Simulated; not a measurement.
**The (110) surface of rutile TiO2 in its 1x1 cell (cut with top plane O, bottom plane O), outermost plane spacing 1.28 Å in the ideal cut**

The numbers are results of PBE (plane waves to 420 eV, PAW), not measurements.

Set-up: 36 atoms, O24Ti12, 19.0 Å thick at the start; mesh 9x4x1; 0.025 eV smearing; dipole correction on; all atoms relaxed; start symmetry kept, larger cells not searched; no spin, no spin-orbit, no U.

```
Item                                                                                  Result
-------------------------------------------------------------------  -----------------------
surface energy (mean of both faces)                                               0.35 J/m^2
surface energy before relaxation                                                   1.36 J/m²
ionisation potential (bulk valence edge below the top vacuum level)                  7.15 eV
electron affinity (the ionisation potential less the bulk band gap)                  5.29 eV
energy released by relaxation                                                        2.45 eV
cost                                                                 roughly 22 core-minutes
```
